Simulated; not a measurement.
Amorphous Si28O28C14, 70 atoms at 2.26 g/cm³, one PBE-relaxed geometry, zone centre. Methods: PBE, scalar-relativistic without spin-orbit coupling; r2SCAN, scalar-relativistic without spin-orbit coupling; HSE06, scalar-relativistic without spin-orbit coupling. Plane waves to 420 eV (r2SCAN 500 eV); exact exchange is cut at the cell's faces. At PBE the levels at the filled edge of the gap are localised (band-tail or defect states), and the nearest spread-out levels lie 0.8 eV apart at the zone centre. The spacing at the gap changes with the k-mesh, so it is a value of this cell and mesh.

The cell was made by melting and quenching with the CHGNet potential and then relaxed with DFT. O atoms were pushed apart under 1.9 Å during the dynamics, to hinder bonds among them. The hot cell started wider than the set density and was brought back towards it in steps. It is the lowest in DFT energy of 2 quenches. It is a model cell: composition and starting density were chosen by hand, and all elements were melted together. No dispersion term was used. Its density started from a set value of 2.14 and ended at 2.26 g/cm³. The simulated quench (nominally 200 K/ps over its main leg) is rapid and tends to freeze in more defects than a deposited or slowly cooled glass has. A cell of this size samples the disorder only roughly. Volume and shape were free in the relaxation. On a 2×2×2 Γ-centred mesh force components of up to 0.23 eV/Å stay, since the relaxation ran on the zone centre alone.

The relaxation ran on the zone centre alone. At PBE the level gap is 0.29 eV on a 2×2×2 Γ-centred mesh, and the spacing at the zone centre alone 0.41 eV. The zone-centre PBE run was not spin-polarised, while those with r2SCAN and HSE06 were and ended with local moments that cancel in total. Their shifts against PBE thus hold the effect of spin polarisation as well as that of the functional.

Q: What zone-centre spacing does r2SCAN give, roughly?

A: 0.49 eV (+0.08 eV against PBE); its state has unpaired spins.

Q: What zone-centre spacing does HSE06 give, roughly?

A: 0.94 eV (+0.53 eV against PBE); its state has unpaired spins.

The highest filled and the lowest empty state spread over these numbers of atoms (participation numbers): PBE: 6.1 and 16.3; r2SCAN: 7.5 and 16.1; HSE06: 11.6 and 14.6.
